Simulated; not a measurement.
The structure below was relaxed with r2SCAN, no spin-orbit coupling.

```yaml
crystal:
  lattice:
    - [3.88201, 0.00000, 0.00000]
    - [-1.94100, 3.36192, 0.00000]
    - [0.00000, 0.00000, 4.42125]
  atoms:
    - { symbol: Mg, position: [0.66667, 0.33333, 0.25000] }
    - { symbol: Mg, position: [0.33333, 0.66667, 0.75000] }
    - { symbol: C, position: [0.66667, 0.33333, 0.75000] }
    - { symbol: C, position: [0.33333, 0.66667, 0.25000] }
```

Problem. Find the space group and the Wyckoff positions.

Solution. Space group P6₃/mmc (No. 194); a = b = 3.882 Å, c = 4.421 Å, α = β = 90.00°, γ = 120.00°

| atom | site | symmetry | x | y | z |
|---|---|---|---|---|---|
| Mg | 2d | -6m2 | 0.6667 | 0.3333 | 0.2500 |
| C | 2c | -6m2 | 0.3333 | 0.6667 | 0.2500 |

Problem. Describe the coordination.

Solution. The crystal has 4 atoms in its conventional cell. Cell: a = b = 3.882 Å, c = 4.421 Å, α = β = 90.00°, γ = 120.00°. Mg is coordinated by 5 C at 2.211–2.241 Å (trigonal bipyramidal). C sees 5 Mg at 2.211–2.241 Å (trigonal bipyramidal). (Neighbours: up to the widest gap in distance over summed covalent radii, below 1.35, at either atom; cation-cation and far metal-metal contacts left out.)

A substituted structure can be a hypothetical phase: it was relaxed in the symmetry of its start and not tested for stability.
